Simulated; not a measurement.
**Amorphous Nb₁₆O₄₀**

A CHGNet melt-quench gave the starting glass, which DFT then relaxed. O atoms were pushed apart under 1.9 Å during the dynamics, to hinder bonds among them. It is the lowest in DFT energy of 2 quenches. It is a model cell: composition and starting density were chosen by hand, and all elements were melted together. No dispersion term was used.

Methods: PBE, scalar-relativistic without spin-orbit coupling; HSE06, scalar-relativistic without spin-orbit coupling. Geometry, pressure, stress and energy are those of the PBE run. Its sampling: a 2×2×2 Γ-centred mesh; Fermi-Dirac width 0.02 eV; no spin polarisation. Other functionals are single points at the zone centre (r2SCAN at 500 eV; exact exchange cut at the cell's faces), free to take moments where seeds were set.

```yaml
number_of_atoms_in_the_cell: 56
Density (held, not predicted): 4.22 g/cm³
volume_per_atom: 14.94 Å³
Pressure on a 2×2×2 Γ-centred mesh: 1.10 GPa
Largest force and stress component on that mesh (the relaxation ran on the zone centre alone): 0.17 eV/Å and 2.1 GPa
Energy relative to Nb2O5 (C2/m) (lowest mix at this level among the phases computed, not always the ambient ones): 0.102 eV/atom
Gap on a 2×2×2 Γ-centred mesh (PBE): 2.74 eV
Gap at the zone centre (PBE): 2.89 eV
Gap at the zone centre (HSE06): 4.27 eV
```

Cut-offs for bonds: Nb-Nb 3.12 Å, Nb-O 2.58 Å, O-O 1.58 Å. Two cations that share two anions don't count as bonded, nor two that share one unless they lie closer than Nb-Nb 3.04 Å.

The mean coordination of Nb by anions is 5.62 (7 with 5, 8 with 6, 1 with 7), the mean coordination of O is 2.25 (30 with 2, 10 with 3) and the mean Nb-O bond is 1.999 Å (spread 0.151 Å, 90 counted). The bond angle at Nb is mean 104.7°, spread 28.4°.

Its density started from a set value of 4.22 g/cm³. The quench (nominally 84 K/ps over its main leg) was far faster than any real one, so the model tends to hold more defects than a real film. One small periodic cell is one sample of the glass; other quenches scatter about these values. The volume was held where the preparation left it, at a PBE pressure of 1.1 GPa. Stress components on the final sampling reach 2.1 GPa. On a 2×2×2 Γ-centred mesh force components of up to 0.17 eV/Å stay, since the relaxation ran on the zone centre alone.
